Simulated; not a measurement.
Starting geometry of a relaxation of a model of amorphous silicon nitride (Si$_{36}$N$_{48}$), as a machine-learned potential (CHGNet) left it. It is a model cell: composition and starting density were chosen by hand, and all elements were melted together.

```yaml
crystal:
  lattice:
    - [10.09397, 0.00000, 0.00000]
    - [0.00000, 10.09397, 0.00000]
    - [0.00000, 0.00000, 10.09397]
  atoms:
    - { symbol: Si, position: [0.89224, 0.70879, 0.75858] }
    - { symbol: Si, position: [0.16007, 0.01532, 0.88946] }
    - { symbol: Si, position: [0.95324, 0.50796, 0.64609] }
    - { symbol: Si, position: [0.81457, 0.35993, 0.05649] }
    - { symbol: Si, position: [0.24775, 0.81555, 0.42685] }
    - { symbol: Si, position: [0.34692, 0.48184, 0.15216] }
    - { symbol: Si, position: [0.51468, 0.23831, 0.02468] }
    - { symbol: Si, position: [0.02661, 0.04435, 0.41513] }
    - { symbol: Si, position: [0.66617, 0.91722, 0.71824] }
    - { symbol: Si, position: [0.67001, 0.62810, 0.78970] }
    - { symbol: Si, position: [0.41951, 0.76188, 0.17464] }
    - { symbol: Si, position: [0.55234, 0.00679, 0.25688] }
    - { symbol: Si, position: [0.17185, 0.49114, 0.39976] }
    - { symbol: Si, position: [0.21144, 0.61928, 0.66315] }
    - { symbol: Si, position: [0.18109, 0.08521, 0.60599] }
    - { symbol: Si, position: [0.41044, 0.46515, 0.53796] }
    - { symbol: Si, position: [0.75155, 0.10693, 0.91911] }
    - { symbol: Si, position: [0.45982, 0.41726, 0.76675] }
    - { symbol: Si, position: [0.87331, 0.59160, 0.03361] }
    - { symbol: Si, position: [0.38464, 0.65817, 0.90137] }
    - { symbol: Si, position: [0.66596, 0.38659, 0.49446] }
    - { symbol: Si, position: [0.96432, 0.29923, 0.54331] }
    - { symbol: Si, position: [0.93131, 0.99461, 0.69126] }
    - { symbol: Si, position: [0.44899, 0.74496, 0.62209] }
    - { symbol: Si, position: [0.11060, 0.52219, 0.07659] }
    - { symbol: Si, position: [0.12223, 0.79691, 0.13673] }
    - { symbol: Si, position: [0.47519, 0.96335, 0.95966] }
    - { symbol: Si, position: [0.33771, 0.16461, 0.78462] }
    - { symbol: Si, position: [0.43541, 0.27471, 0.31951] }
    - { symbol: Si, position: [0.71522, 0.42472, 0.26192] }
    - { symbol: Si, position: [0.56041, 0.64655, 0.35397] }
    - { symbol: Si, position: [0.00293, 0.04977, 0.08006] }
    - { symbol: Si, position: [0.45395, 0.02647, 0.51924] }
    - { symbol: Si, position: [0.01838, 0.23270, 0.82146] }
    - { symbol: Si, position: [0.74574, 0.09289, 0.48501] }
    - { symbol: Si, position: [0.82417, 0.12497, 0.21743] }
    - { symbol: N, position: [0.35417, 0.11394, 0.62170] }
    - { symbol: N, position: [0.62330, 0.99795, 0.86593] }
    - { symbol: N, position: [0.02051, 0.45635, 0.48688] }
    - { symbol: N, position: [0.20229, 0.65114, 0.48437] }
    - { symbol: N, position: [0.62075, 0.01887, 0.58016] }
    - { symbol: N, position: [0.59012, 0.76639, 0.71532] }
    - { symbol: N, position: [0.18466, 0.47787, 0.22551] }
    - { symbol: N, position: [0.44351, 0.10050, 0.36021] }
    - { symbol: N, position: [0.70667, 0.05924, 0.31859] }
    - { symbol: N, position: [0.10072, 0.91807, 0.02543] }
    - { symbol: N, position: [0.39381, 0.86381, 0.51313] }
    - { symbol: N, position: [0.96939, 0.44091, 0.00201] }
    - { symbol: N, position: [0.07911, 0.18457, 0.49910] }
    - { symbol: N, position: [0.96461, 0.35264, 0.70983] }
    - { symbol: N, position: [0.98706, 0.06815, 0.25138] }
    - { symbol: N, position: [0.27658, 0.55384, 0.00377] }
    - { symbol: N, position: [0.17526, 0.20320, 0.75010] }
    - { symbol: N, position: [0.31242, 0.47123, 0.67900] }
    - { symbol: N, position: [0.41990, 0.32378, 0.14676] }
    - { symbol: N, position: [0.52611, 0.55147, 0.85630] }
    - { symbol: N, position: [0.54566, 0.82885, 0.26800] }
    - { symbol: N, position: [0.83242, 0.05068, 0.06105] }
    - { symbol: N, position: [0.43198, 0.79517, 0.00330] }
    - { symbol: N, position: [0.04714, 0.63238, 0.72335] }
    - { symbol: N, position: [0.70532, 0.54219, 0.39102] }
    - { symbol: N, position: [0.68793, 0.26362, 0.97561] }
    - { symbol: N, position: [0.47752, 0.62150, 0.50282] }
    - { symbol: N, position: [0.33155, 0.02605, 0.88753] }
    - { symbol: N, position: [0.32502, 0.71864, 0.74775] }
    - { symbol: N, position: [0.25670, 0.79914, 0.24317] }
    - { symbol: N, position: [0.83320, 0.86423, 0.72700] }
    - { symbol: N, position: [0.79137, 0.26429, 0.51197] }
    - { symbol: N, position: [0.44052, 0.27616, 0.86542] }
    - { symbol: N, position: [0.80171, 0.67229, 0.90515] }
    - { symbol: N, position: [0.01800, 0.66782, 0.10446] }
    - { symbol: N, position: [0.45581, 0.59871, 0.21843] }
    - { symbol: N, position: [0.87327, 0.12347, 0.79501] }
    - { symbol: N, position: [0.74479, 0.50933, 0.11491] }
    - { symbol: N, position: [0.79807, 0.58530, 0.67208] }
    - { symbol: N, position: [0.59113, 0.33598, 0.34615] }
    - { symbol: N, position: [0.54573, 0.38661, 0.61662] }
    - { symbol: N, position: [0.09727, 0.96972, 0.73052] }
    - { symbol: N, position: [0.15784, 0.95406, 0.46515] }
    - { symbol: N, position: [0.32529, 0.38577, 0.41334] }
    - { symbol: N, position: [0.07818, 0.15654, 0.97068] }
    - { symbol: N, position: [0.89098, 0.01047, 0.51992] }
    - { symbol: N, position: [0.82925, 0.29621, 0.21526] }
    - { symbol: N, position: [0.51245, 0.06956, 0.09382] }
```

Level of theory: PBE, scalar-relativistic without spin-orbit coupling (plane waves to 420 eV, PAW). Sampling: the zone centre alone; Fermi-Dirac width 0.02 eV; no spin polarisation. The cell may change its volume and shape.

Neighbours within Si-Si 2.60 Å, Si-N 2.26 Å, N-N 1.70 Å count as bonded. Two cations that share two anions don't count as bonded, nor two that share one unless they lie closer than Si-Si 2.38 Å.

### Question
What does the relaxation do?

### Answer
The energy falls by 16 meV/atom in 10 steps, and the largest force component goes from 0.76 to 0.011 eV/Å. The run converged. The volume changes by -3.3 %, to 994.0 Å³ (the energy change holds a step of up to some meV/atom where a fresh plane-wave basis is taken at the new cell). Stress components of up to 0.0 GPa stay. Mean coordination at one set of cut-offs (metal atoms count anions alone where O, N, F or Cl are present): Si 4.00 to 4.03, N 3.00 to 3.02. A later run seeded with moments lost them.

### Question
How do the atoms move (Å, apart from the cell's own change and a common shift)?

### Answer

```
atom     dx     dy     dz
----  -----  -----  -----
Si19  -0.14   0.14   0.10
N70   -0.11   0.17   0.08
N71   -0.12   0.06   0.12
N48   -0.10   0.14   0.02
N75   -0.04  -0.02   0.16
N52   -0.06   0.13   0.09
N78    0.08  -0.08  -0.10
N46    0.06  -0.06  -0.12
N74   -0.13   0.03   0.00
Si26   0.05  -0.07  -0.11
Si23   0.08  -0.05  -0.08
Si10  -0.06   0.03   0.10
Si2    0.06   0.03  -0.10
N82    0.07  -0.03  -0.08
N62    0.03   0.05  -0.10
Si25  -0.10   0.02   0.04
N64    0.08  -0.03  -0.06
N79    0.09   0.02  -0.06
N76   -0.06   0.04   0.08
N73    0.05  -0.05  -0.08
N42   -0.05   0.05   0.07
N53    0.00  -0.10   0.00
Si8    0.06   0.03  -0.07
N83   -0.08  -0.01  -0.06
N51    0.02  -0.07  -0.06
Si6   -0.02   0.02   0.09
N49    0.07   0.02  -0.06
Si1   -0.02   0.02   0.08
Si17   0.03   0.02  -0.08
Si27   0.08  -0.03  -0.03
Si32   0.04  -0.05  -0.06
N67    0.03   0.00  -0.08
N77    0.01  -0.04   0.07
N84    0.07  -0.04  -0.03
N39   -0.07   0.03   0.03
N43   -0.07  -0.01   0.03
N61    0.07  -0.01   0.03
N38    0.03   0.03  -0.06
Si4   -0.04   0.05  -0.05
N41    0.03  -0.03  -0.06
N56   -0.03  -0.02   0.06
Si3   -0.03   0.01   0.06
Si34   0.00  -0.06  -0.04
Si13  -0.06  -0.01   0.03
N37    0.05   0.01  -0.04
Si18   0.00   0.00   0.07
Si15   0.05  -0.02  -0.04
N72    0.00  -0.01   0.06
N69   -0.05   0.00   0.04
N68    0.05  -0.01  -0.04
Si21   0.01   0.01   0.06
Si31   0.04  -0.01   0.05
Si28   0.05   0.00  -0.04
Si36  -0.01  -0.02  -0.05
N63    0.02  -0.02   0.05
N47    0.05  -0.02  -0.03
Si33   0.02  -0.02  -0.05
N58    0.01   0.02  -0.05
N60   -0.03   0.01   0.04
N54   -0.02  -0.01   0.05
N44   -0.02  -0.02  -0.04
N65   -0.05   0.02   0.01
Si14  -0.03   0.00   0.05
Si29  -0.03  -0.01   0.04
N59    0.05   0.00   0.02
N57    0.02  -0.03   0.03
Si20  -0.02   0.04   0.03
Si35   0.03  -0.02  -0.03
Si5    0.02  -0.04  -0.01
Si12   0.03  -0.02  -0.02
Si30  -0.03   0.01   0.03
N80   -0.03   0.00   0.03
N40    0.00  -0.02   0.03
Si9    0.01   0.00  -0.03
N66   -0.03  -0.02  -0.01
N55    0.00  -0.01   0.03
Si24  -0.01  -0.01   0.02
Si16  -0.01  -0.02   0.02
N45    0.01   0.01  -0.02
Si22   0.02  -0.01  -0.01
Si11   0.01  -0.01   0.01
N50    0.01   0.00   0.02
N81    0.01   0.00  -0.01
Si7    0.00   0.00   0.01
```
